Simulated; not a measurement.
# Energy of GeSe (space group No. 186) less that of GeSe (space group No. 62), by level of theory

The No. 186 crystal is a hypothetical hexagonal (4H) structure; No. 62 is the GeS type. No measured value is used here.

```tsv
level (code)	value (meV/atom)
PBE	114
PBEsol	[?]
PBE-D3(BJ)	183
```

Question: Some entries are withheld; supply them.

Answer: 
- PBEsol, value (meV/atom): 161

PBE-D3(BJ): a distance lies near a switch of the dispersion term, which can move the cell. Each level is taken at its own relaxed cell. The program's density-functional and Hartree–Fock values are scalar-relativistic unless marked +SOC, with PAW data made under PBE.
